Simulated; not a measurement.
The reference is WO2 in the rutile structure (space group P4_2/mnm, No. 136; a = 4.955 Å, c = 2.671 Å). Axes: x, y, z lie along a, b, c of the conventional cell.

All numbers come from PBEsol (PAW, scalar-relativistic without spin-orbit coupling).

For the base:

Band gap: zero
Shortest interatomic distance: 1.964 Å
Pressure: 0.0 GPa

It is then changed as follows: biaxial strain −0.51 %, plane normal [001], relaxed out of plane (Cartesian); in-plane vectors clamped, the third vector and the atoms free.

Task: Predict the new band gap.

Result: The band gap stays zero.

Task: Estimate the effect on the shortest interatomic distance.

Result: The shortest interatomic distance falls by 0.008 Å, from 1.964 Å to 1.956 Å.

Task: Predict the new pressure.

Result: The pressure (mean of the normal stresses, compression positive) goes from zero to 2.4 GPa.

No phonon test of stability was made. No Hubbard U is applied, and correlation can decide whether such a compound is a metal. Real WO2 is a monoclinic distortion of rutile (also P2_1/c) with W atoms paired along the rutile c axis. The six-atom cell used here is one rutile c long and cannot hold that pairing, so this is the undistorted parent structure. The base started from a different six-atom P2_1/c cell and relaxed to P4_2/mnm, which doesn't show that rutile is the stable phase. The final runs are not spin-polarised.
